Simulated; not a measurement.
Faces of rutile RuO2 in 1x1 cells, as slabs relaxed from ideal cuts; for each face the lowest of the symmetric, stoichiometric cuts that were computed. The slabs keep the symmetry of their cuts; real faces may buckle, or reconstruct in larger cells. The slabs were run without spin polarization, so magnetism at the surface wasn't tried. No spin-orbit coupling, no Hubbard U.

Computed with PBE (plane waves to 420 eV, PAW).

| face | cell area (Å²) | outermost plane spacing of the ideal cut (Å) | γ unrelaxed (J/m²) | γ relaxed (J/m²) | work function, top face (eV) |
|---|---|---|---|---|---|
| (001) | 20.46 | 1.56 | 2.23 | ? | ? |
| (101) | 24.85 | 0.78 | 1.59 | ? | 5.17 |
| (110) | 19.95 | 1.24 | 1.35 | 1.08 | 5.46 |

**Question.** Fill in the missing entries.

**Answer.** 
- (001), γ relaxed (J/m²): 1.62
- (001), work function, top face (eV): 4.45
- (101), γ relaxed (J/m²): 1.22
